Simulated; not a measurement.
**Pressure series in MgTe**

Take MgTe in the zinc blende structure (space group F-43m, No. 216; a = 6.3681 Å) as the base.

Cell and atoms are relaxed at each pressure.

Calculations: LDA (plane waves to 420 eV, PAW, without spin-orbit coupling).

Candidates:
(a) pressure 30 GPa
(b) pressure 15 GPa
(c) pressure 9 GPa

Base values:

| Quantity | Result |
|---|---|
| Band gap | 2.38 eV |

Task: Order them by band gap, lowest first.

Result: (a) pressure 30 GPa (1.88 eV), (b) pressure 15 GPa (2.21 eV), (c) pressure 9 GPa (2.37 eV)

Spin-orbit coupling, missing from the scalar runs, can matter with Te. Load acts through the strain it causes; cell and atoms are relaxed under it. Whether these cells are dynamically stable was not tested. Tetrahedral semiconductors of this kind turn to denser phases somewhere between about 1 and 50 GPa; those were not computed, so compressed cells here can lie past the real transition.

The program is a quantum-chemistry and plane-wave code.
